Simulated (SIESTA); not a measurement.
# Several settings converged on Hf (P-3m1, 2 atoms in the cell)

```
CELL_PARAMETERS angstrom
      1.60298    -2.77643     0.00000
      1.60298     2.77643     0.00000
      0.00000     0.00000     5.07525
ATOMIC_POSITIONS crystal
  Hf 0.33333 0.66667 0.25985
  Hf 0.66667 0.33333 0.75000
```

Base method: GGA PBE, numerical atomic orbitals DZP, PseudoDojo PBE standard norm-conserving potentials (rewritten from UPF to PSML) in SIESTA.

Base settings: XC.functional = GGA; XC.authors = PBE; potentials = PseudoDojo PBE standard; PAO.BasisSize = DZP; PAO.EnergyShift = 0.005 Ry; MeshCutoff = 400 Ry; kgrid.MonkhorstPack = 6 6 3; OccupationFunction = FD; ElectronicTemperature = 0.1 eV; MaxSCFIterations = 150.

**The width of Fermi-Dirac smearing**

In this ladder: kgrid.MonkhorstPack = 10 10 5.

Narrow widths need finer meshes than wide ones, so the last steps can hold mesh noise.

Only quantities that move along the ladder and can be compared are tabulated; pressure and forces are left out, as mesh noise rules them at narrow widths.

| ElectronicTemperature | free energy less the last step's (meV/atom) |
|---|---|
| 1 eV | -1815.05 |
| 0.5 eV | -450.88 |
| 0.3 eV | -145.12 |
| 0.2 eV | -56.30 |
| 0.1 eV | -9.66 |
| 0.05 eV | 0.00 |

Widest ElectronicTemperature that holds the free energy within 5 meV/atom: not settled: the last two steps still differ by 9.7 meV/atom, over half the tolerance, so the ladder does not show it.

**The width of Gaussian smearing**

In this ladder: kgrid.MonkhorstPack = 10 10 5; OccupationFunction = MP; OccupationMPOrder = 0.

Narrow widths need finer meshes than wide ones, so the last steps can hold mesh noise.

Only quantities that move along the ladder and can be compared are tabulated; pressure and forces are left out, as mesh noise rules them at narrow widths.

| ElectronicTemperature | free energy less the last step's (meV/atom) |
|---|---|
| 1 eV | -261.00 |
| 0.5 eV | -53.27 |
| 0.3 eV | -16.56 |
| 0.2 eV | -6.39 |
| 0.1 eV | -1.11 |
| 0.05 eV | 0.00 |

Widest ElectronicTemperature that holds the free energy within 5 meV/atom of the last step, with all finer ones: 0.1 eV; the step before is off by 6.4 meV/atom.

**The width of Methfessel-Paxton smearing**

In this ladder: kgrid.MonkhorstPack = 10 10 5; OccupationFunction = MP; OccupationMPOrder = 1.

Narrow widths need finer meshes than wide ones, so the last steps can hold mesh noise.

Only quantities that move along the ladder and can be compared are tabulated; pressure and forces are left out, as mesh noise rules them at narrow widths.

```csv
ElectronicTemperature,free energy less the last step's (meV/atom)
1 eV,34.06
0.5 eV,8.44
0.3 eV,2.54
0.2 eV,0.96
0.1 eV,-0.02
0.05 eV,0.00
```

Widest ElectronicTemperature that holds the free energy within 0.5 meV/atom of the last step, with all finer ones: 0.1 eV; the step before is off by 0.96 meV/atom.

On the base run: the starting cell has typed, rounded lattice constants, without a prior relaxation at this level. Its lattice was rescaled by up to half a per cent. One atom was moved a little off its site on purpose. Values carry the incompleteness of an atom-centred basis. Without a gap this mesh is coarse (it stands for a supercell whose shortest vector is 15 Å).

Left out of this page: 6 runs of the series outside the window shown, repeating another row's setting, or not comparable.
